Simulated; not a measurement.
A relaxation of the atoms of a (110) slab of CdS (cut from a parent of space group no. 216; 16 atoms in the cell) with the program.

Level of theory: PBE, PAW files (plane waves).

The change in words: atoms moved at random; relax: default → atoms; relax.f_tol: default → 0.1 eV/Å. Reference geometry:
```
CELL_PARAMETERS angstrom
      5.84589     0.00000     0.00000
      0.00000     8.26733     0.00000
      0.00000     0.00000    18.24300
ATOMIC_POSITIONS crystal
  Cd 0.00000 0.62500 0.44296
  Cd 0.50000 0.37500 0.32889
  Cd 0.50000 0.87500 0.32889
  Cd 0.00000 0.12500 0.44296
  Cd 0.00000 0.12500 0.67111
  Cd 0.50000 0.87500 0.55704
  Cd 0.50000 0.37500 0.55704
  Cd 0.00000 0.62500 0.67111
  S  0.25000 0.62500 0.32889
  S  0.75000 0.87500 0.44296
  S  0.75000 0.37500 0.44296
  S  0.25000 0.12500 0.32889
  S  0.25000 0.12500 0.55704
  S  0.75000 0.37500 0.67111
  S  0.75000 0.87500 0.67111
  S  0.25000 0.62500 0.55704
```

Reference input (self-consistent single point, DFT, PBE, plane waves, PAW files): basis.ecutwfc = 420 eV; kpoints.mp_grid.grid = 3 2 1; hamiltonian.xc = pbe; hamiltonian.pseudopotentials = {kind: paw} (the program's default PAW files); scf.occupations.method = cold; scf.occupations.width = 0.136 eV; efield.axis = 3; efield.dipole_correction = true. This run's input differs from it in these lines:

Input:
```diff
@@ -6,18 +6,18 @@
   atoms:
-    - { symbol: Cd, position: [0.000000, 0.625000, 0.442964] }
-    - { symbol: Cd, position: [0.500000, 0.375000, 0.328893] }
-    - { symbol: Cd, position: [0.500000, 0.875000, 0.328893] }
-    - { symbol: Cd, position: [0.000000, 0.125000, 0.442964] }
-    - { symbol: Cd, position: [0.000000, 0.125000, 0.671107] }
-    - { symbol: Cd, position: [0.500000, 0.875000, 0.557036] }
-    - { symbol: Cd, position: [0.500000, 0.375000, 0.557036] }
-    - { symbol: Cd, position: [0.000000, 0.625000, 0.671107] }
-    - { symbol: S, position: [0.250000, 0.625000, 0.328893] }
-    - { symbol: S, position: [0.750000, 0.875000, 0.442964] }
-    - { symbol: S, position: [0.750000, 0.375000, 0.442964] }
-    - { symbol: S, position: [0.250000, 0.125000, 0.328893] }
-    - { symbol: S, position: [0.250000, 0.125000, 0.557036] }
-    - { symbol: S, position: [0.750000, 0.375000, 0.671107] }
-    - { symbol: S, position: [0.750000, 0.875000, 0.671107] }
-    - { symbol: S, position: [0.250000, 0.625000, 0.557036] }
+    - { symbol: Cd, position: [-0.012359, 0.624167, 0.441839] }
+    - { symbol: Cd, position: [0.495275, 0.368589, 0.329859] }
+    - { symbol: Cd, position: [0.493274, 0.874760, 0.326220] }
+    - { symbol: Cd, position: [0.005538, 0.133076, 0.440354] }
+    - { symbol: Cd, position: [0.007992, 0.118106, 0.674407] }
+    - { symbol: Cd, position: [0.483513, 0.879117, 0.558660] }
+    - { symbol: Cd, position: [0.501245, 0.362429, 0.558649] }
+    - { symbol: Cd, position: [-0.005956, 0.631025, 0.672771] }
+    - { symbol: S, position: [0.244619, 0.629470, 0.324910] }
+    - { symbol: S, position: [0.746285, 0.876441, 0.443372] }
+    - { symbol: S, position: [0.760986, 0.375779, 0.443035] }
+    - { symbol: S, position: [0.272304, 0.128113, 0.326411] }
+    - { symbol: S, position: [0.244612, 0.120351, 0.556534] }
+    - { symbol: S, position: [0.746359, 0.379602, 0.671671] }
+    - { symbol: S, position: [0.766098, 0.871433, 0.670945] }
+    - { symbol: S, position: [0.250214, 0.627543, 0.560365] }
 basis:
@@ -39,2 +39,4 @@
     width: 0.136 eV
+relax:
+  f_tol: 0.1
 output:
```

The program printed (abridged):

```
   [... SCF lines of the steps left out ...]
relax step   1: F+E_penalty+E_count = -73259.30443618 eV  Δ(F+E_penalty+E_count) = +0.000e0 eV  max|allowed force component| = 1.054e0 eV/Å  Δτ_max = 0.0000 Å  (7 SCF iters, dr2 threshold 1.00e-4 eV, accepted)
relax step   2: F+E_penalty+E_count = -73260.34537697 eV  Δ(F+E_penalty+E_count) = -1.041e0 eV  max|allowed force component| = 5.855e-1 eV/Å  Δτ_max = 0.1948 Å  (6 SCF iters, dr2 threshold 6.95e-5 eV, accepted)
relax step   3: F+E_penalty+E_count = -73260.83658932 eV  Δ(F+E_penalty+E_count) = -4.912e-1 eV  max|allowed force component| = 3.275e-1 eV/Å  Δτ_max = 0.1968 Å  (6 SCF iters, dr2 threshold 2.14e-5 eV, accepted)
relax step   4: F+E_penalty+E_count = -73260.98764717 eV  Δ(F+E_penalty+E_count) = -1.511e-1 eV  max|allowed force component| = 5.759e-2 eV/Å  Δτ_max = 0.1676 Å  (5 SCF iters, dr2 threshold 3.31e-5 eV, accepted)
relax step   5: F+E_penalty+E_count = -73260.98765769 eV  Δ(F+E_penalty+E_count) = -1.051e-5 eV  max|allowed force component| = 5.738e-2 eV/Å  Δτ_max = 0.0000 Å  (4 SCF iters, accepted)
Stability not checked (fill_not_monotonic)
Free energy (F): -73260.987658 eV
Internal energy: -73260.987658 eV  (E = F + TS)
E sigma→0 (E₀):  -73260.987658 eV
Fermi energy:    0.774205 eV
Dipole field:    D = 0.000224 V/Å  (p = 0.001092 e·Å, saw-weighted, corrected)
Work function:   Φ+ = 5.0064 eV   Φ− = 5.0105 eV
Levels:          The Fermi level and band energies are counted from a zero that moves with the ramp; work functions are not
Vacuum region:   at the solve's end the planar-averaged density reaches 1.10e-5 e/Å³ inside the ramp window [0.8948, 0.1045] (bound 1e-5 e/Å³), and -3.04e-6 …
   [... lines left out ...]
    - { symbol: S, position: [0.26594920929121885, 0.12444027777026069, 0.5543265371787496] }
    - { symbol: S, position: [0.7513517872756619, 0.37507809231593275, 0.684590723189868] }
    - { symbol: S, position: [0.7511768814899908, 0.8748317646600471, 0.6842392445218904] }
    - { symbol: S, position: [0.26757559744433346, 0.6238609892969939, 0.5544231063787546] }
```

The run converged. 

Summary of the result:
```
Property                                                  Result
------------------------------------------------  --------------
Free energy E − TS (on the zero of these files)   -73260.9877 eV
Top of the valence band (on the code's own zero)        -0.13 eV
Gap on the k-point mesh                                  1.63 eV
Largest force (vector length)                         0.064 eV/Å
Relaxation steps                                               5
```

The starting cell comes from a database of computed structures (which also holds hypothetical and non-ambient phases and stackings), without a prior relaxation at this level. The slab is cut from that crystal, and its faces start unrelaxed. Its lattice was rescaled in the plane by a random factor within 2.5 % of one. For this run, on top of that: atoms moved at random. Spin polarisation is off, though cut faces can carry moments; a gap of a slab can lie between surface states.

Cost on one core of a shared machine: roughly 2 min.
